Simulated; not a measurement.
Band offsets of HgTe less CdTe at a (001) junction, both in the zinc blende type on the lattice of InSb strained by -1 %, plain interfaces, from a 6/6 superlattice relaxed at PBE. Every level ran on that geometry; hybrids on coarser meshes.

Levels used, each named beside its values: PBE (plane waves to 420 eV, PAW); HSE06 (plane waves to 420 eV, PAW); HSE06 with spin-orbit coupling (plane waves to 420 eV, PAW). Geometries and values that name no level are of the first. Values not marked SOC have no spin–orbit coupling. Its k-point mesh 7×7×1, Fermi–Dirac width 0.01 eV. HSE06 ran on meshes of its own (4×4×3, 4×4×1); its edges and gaps are taken over the mesh and over extra points off it, mostly where PBE has its edges.

```tsv
level	valence offset (eV)	conduction offset (eV)	alignment
HSE06	+0.54	–	–
HSE06+SOC	+0.57	–	–
```

Strained HgTe has no gap in HSE06 without spin–orbit coupling: its valence and conduction bands touch. The valence offset is thus that of a semimetal against a semiconductor, and less certain than one between two gapped layers.
